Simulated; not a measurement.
Step by step: energy of one form of BN over another

Subject: the energy of one form of BN over another. The value is E(A) − E(B), in meV per atom.

A: BN (zinc blende, F-43m), 2 atoms in the cell. Conventional cell: a = b = c = 3.606 Å, α = β = γ = 90.00°.

B: BN (R3m), 2 atoms in the cell; this is a cell whose start was taken from, or built on, an entry of a structure database, and that this text hasn't matched to a measured one.
```xyz
2
Lattice="-1.2527 2.1698 0.0000 -2.5055 0.0000 0.0000 -1.2527 0.7233 3.2961" Properties=species:S:1:pos:R:3 pbc="T T T"
B     -1.2527     0.7233     3.2931
N     -3.7582     2.1698     3.2902
```

Method: PAW, neutral cells at 0 K with nuclei at rest, on structures from PBE+D3(BJ). The program runs with its PAW set soft_1. Other levels take these structures, unless marked own geometry. The lattices are those relaxed with PBE+D3(BJ), so at other levels the solids can be strained, which adds to the spread. A dispersion term (D3(BJ), or D4 for r2SCAN) was computed beside these levels and is taken off wherever the name lacks it.

Total energies of the cells in eV, at zero smearing width. They compare only within one column; the weights balance every element.

| cell | atoms | weight | PBE | r2SCAN+D4 (own geometry) |
|---|---|---|---|---|
| A: BN (zinc blende) | 2 | +1 | -542.27697 | -544.20646 |
| B: BN (R3m) | 2 | −1 | -542.40927 | -544.26762 |

PBE: (-542.27697) − (-542.40927) = 0.132 eV; dividing by 2 atoms gives 66 meV/atom.

r2SCAN+D4 (own geometry): (-544.20646) − (-544.26762) = 0.061 eV; dividing by 2 atoms gives 31 meV/atom.

What follows from the PBE value: Against the thermal energy at 300 K, k_BT = 25.9 meV, the difference of 66.2 meV per atom is 2.6 k_BT. To turn the order at 1000 K, where k_BT = 86.2 meV, the higher one would need 0.77 k_B per atom more entropy.
